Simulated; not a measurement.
Start of a relaxation of (AlAs)7/(MgSe)7 zinc blende (110) superlattice on AlAs (MgSe held in this type, which need not be the stable form):

```
CELL_PARAMETERS angstrom
      4.05122     0.00000     0.00000
      0.00000     5.72716     0.00000
      0.00000     0.00000    29.49438
ATOMIC_POSITIONS crystal
  Al 0.00000 0.00000 0.00000
  As 0.50000 0.25000 0.00000
  Al 0.50000 0.50000 0.06868
  As 0.00000 0.75000 0.06868
  Al 0.00000 0.00000 0.13736
  As 0.50000 0.25000 0.13736
  Al 0.50000 0.50000 0.20603
  As 0.00000 0.75000 0.20603
  Al 0.00000 0.00000 0.27471
  As 0.50000 0.25000 0.27471
  Al 0.50000 0.50000 0.34339
  As 0.00000 0.75000 0.34339
  Al 0.00000 0.00000 0.41207
  As 0.50000 0.25000 0.41207
  Mg 0.50000 0.50000 0.48350
  Se 0.00000 0.75000 0.48350
  Mg 0.00000 0.00000 0.55768
  Se 0.50000 0.25000 0.55768
  Mg 0.50000 0.50000 0.63185
  Se 0.00000 0.75000 0.63185
  Mg 0.00000 0.00000 0.70603
  Se 0.50000 0.25000 0.70603
  Mg 0.50000 0.50000 0.78021
  Se 0.00000 0.75000 0.78021
  Mg 0.00000 0.00000 0.85439
  Se 0.50000 0.25000 0.85439
  Mg 0.50000 0.50000 0.92857
  Se 0.00000 0.75000 0.92857
```

Calculation: PBE (plane waves to 420 eV, PAW). Scalar-relativistic, without spin–orbit coupling. Its k-point mesh 6×4×1, Fermi–Dirac width 0.01 eV.

Held fixed: cell quantities a, b, angles; free forces relaxed under 0.02 eV/Å.

Task: What does it relax into, and how much energy is released?

Result: The energy falls by 0.379 eV, and the end has space group Pmm2, which the start had and the run cannot lower.

```
CELL_PARAMETERS angstrom
      4.05122     0.00000     0.00000
      0.00000     5.72716     0.00000
      0.00000     0.00000    29.66210
ATOMIC_POSITIONS crystal
  Al 0.00000 0.99169 0.00352
  As 0.50000 0.23198 0.00125
  Al 0.50000 0.47477 0.06956
  As 0.00000 0.72471 0.06916
  Al 0.00000 0.97639 0.13761
  As 0.50000 0.22637 0.13794
  Al 0.50000 0.47626 0.20603
  As 0.00000 0.72632 0.20603
  Al 0.00000 0.97639 0.27445
  As 0.50000 0.22637 0.27413
  Al 0.50000 0.47477 0.34251
  As 0.00000 0.72471 0.34291
  Al 0.00000 0.99169 0.40855
  As 0.50000 0.23198 0.41082
  Mg 0.50000 0.49928 0.48080
  Se 0.00000 0.77646 0.48137
  Mg 0.00000 0.01502 0.55626
  Se 0.50000 0.28389 0.55727
  Mg 0.50000 0.51488 0.63167
  Se 0.00000 0.78453 0.63108
  Mg 0.00000 0.01397 0.70603
  Se 0.50000 0.28347 0.70603
  Mg 0.50000 0.51488 0.78040
  Se 0.00000 0.78453 0.78099
  Mg 0.00000 0.01502 0.85581
  Se 0.50000 0.28389 0.85479
  Mg 0.50000 0.49928 0.93127
  Se 0.00000 0.77646 0.93070
```
